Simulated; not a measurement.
Consider this model of molten Ge-Sb-Te (Ge12Sb12Te30). The frame is taken from the liquid, at a set temperature of 1100 K (mean kinetic temperature of the stretch 1115 K), run with the CHGNet potential and a short-range wall. The volume is set by the preparation, not predicted. It is a model cell: composition and starting density were chosen by hand, and all elements were melted together. Levels lie close to the Fermi energy in this frame, and no moments were tried. The stretch lasted under a few ps.

```xyz
54
Lattice="11.9267 0.0000 0.0000 0.0000 11.9267 0.0000 0.0000 0.0000 11.9267" Properties=species:S:1:pos:R:3 pbc="T T T"
Ge     3.1360     0.8579    11.8700
Ge     0.9036     2.0821     0.7085
Ge     6.9334     3.1219     4.5897
Ge     1.4648     2.8275     3.0664
Ge     5.4964     0.6744     8.5402
Ge     2.2070     5.2629     0.4813
Ge    11.4035     5.5492     4.3859
Ge     1.2336     6.8203     5.5655
Ge    10.8554    10.6178     8.3301
Ge     8.6668     6.3887    11.7887
Ge     5.9333     6.6312     3.8779
Ge     8.9931     1.7069     5.7761
Sb     4.8165     9.5022    11.8487
Sb    10.6637     2.5342     2.2985
Sb     6.2658     3.7419    10.7584
Sb     0.3224     8.1979     7.5253
Sb     2.9630     9.5787     7.6729
Sb     5.9988     0.4591     3.5041
Sb     0.6424     1.4491     8.3909
Sb    11.5493     5.1732     9.3552
Sb     3.9576     4.4532     4.6807
Sb    10.4220     9.3426     1.9234
Sb    10.1435     3.7894     6.6103
Sb     7.4864     6.8791     7.3670
Te     7.0886     8.7112     4.8961
Te     6.2559     0.3950    11.2980
Te     8.8444     4.3679     3.3457
Te     8.2270     7.3720     2.3837
Te     1.2461     4.1362     7.1313
Te     4.7250     5.9810     6.8084
Te    10.1743     3.5413    11.5705
Te     3.5153     0.3759     4.8073
Te     5.8100     6.3106    11.7558
Te     8.3756     0.5582     8.8444
Te     6.8188    10.9837     6.8237
Te     3.1081     6.8401     8.9391
Te     9.2310     0.0515     3.0307
Te    10.2794    11.7213    10.7601
Te     5.9213     8.7291     9.0471
Te     2.8290     3.3801    10.4712
Te    11.1591     6.1976     1.3704
Te     5.1582     2.8293     6.9698
Te     0.7114    11.1341     1.5966
Te     1.5090    11.1095     9.7673
Te     8.0216     9.9056    10.7947
Te    11.6240     0.5022     5.9358
Te     3.3690     6.6019     2.5405
Te     2.2569     7.8833    11.5550
Te     3.1934     9.0468     4.9538
Te     8.3234     4.5966     9.0988
Te    10.8532     7.6436    10.6450
Te    11.5603     8.4166     4.5717
Te     4.9572     9.9211     2.4787
Te     4.7876     2.0850     1.5036
```

These are PBE-D3(BJ), scalar-relativistic without spin-orbit coupling, PAW (unnamed code default set, large-core Te) (plane waves to 420 eV) values and carry that method's errors. Sampling: one k-point at (1/4, 1/4, 1/4); Fermi-Dirac width 0.1 eV; no spin polarisation. One k-point is coarse where levels lie close to the Fermi energy, as here: forces can move by some tenths of an eV/Å on a denser mesh.

**Question.** What static pressure (without the ions' kinetic part) does the frame have on this sampling and cutoff?

**Answer.** 1.95 GPa

**Question.** List the forces that the calculation returns.

**Answer.** 
```tsv
atom	Fx	Fy	Fz
Ge1	-0.62	-0.41	-0.76
Ge2	0.46	-0.39	-0.71
Ge3	-1.21	-0.35	0.28
Ge4	0.29	0.06	0.59
Ge5	-0.65	-0.13	-0.13
Ge6	-0.67	-0.34	0.26
Ge7	-0.41	-0.68	-0.61
Ge8	3.25	-1.54	0.13
Ge9	0.13	0.05	-0.34
Ge10	-0.57	-0.62	-0.38
Ge11	-0.32	-0.83	-0.60
Ge12	-0.47	-1.69	0.10
Sb13	-0.18	-0.02	-1.58
Sb14	-0.08	-0.95	0.74
Sb15	-0.95	-0.30	0.19
Sb16	-0.39	0.12	1.21
Sb17	0.16	0.01	0.32
Sb18	0.61	0.38	0.37
Sb19	-0.36	1.02	0.08
Sb20	0.06	-0.06	-0.19
Sb21	-0.75	-0.99	-1.46
Sb22	0.31	0.29	-0.27
Sb23	1.12	1.94	0.54
Sb24	0.07	0.16	-0.09
Te25	0.65	0.89	0.48
Te26	-0.04	0.03	0.64
Te27	-0.50	0.93	-0.21
Te28	-0.53	0.08	-0.04
Te29	0.44	-0.32	-0.69
Te30	0.81	0.78	-0.04
Te31	-0.20	-0.27	-0.52
Te32	-0.74	0.09	0.48
Te33	-0.10	-0.11	-0.23
Te34	0.24	1.01	-1.44
Te35	-0.09	-0.30	-0.41
Te36	-0.55	0.28	0.85
Te37	-0.12	0.01	-0.14
Te38	0.91	0.51	1.46
Te39	0.28	-0.20	-0.50
Te40	0.42	-0.25	-0.23
Te41	1.14	0.15	0.97
Te42	0.15	-0.19	0.48
Te43	0.53	0.39	-0.28
Te44	0.01	-0.74	0.32
Te45	-0.03	-0.76	0.36
Te46	0.03	-0.54	-0.35
Te47	0.25	0.03	0.99
Te48	-0.15	0.47	0.02
Te49	-0.23	-0.14	-0.38
Te50	0.36	0.14	-0.36
Te51	-0.02	0.81	-0.13
Te52	-2.14	1.66	-0.85
Te53	-0.14	-0.30	1.08
Te54	0.54	1.16	0.97
```
(forces in eV/Å)
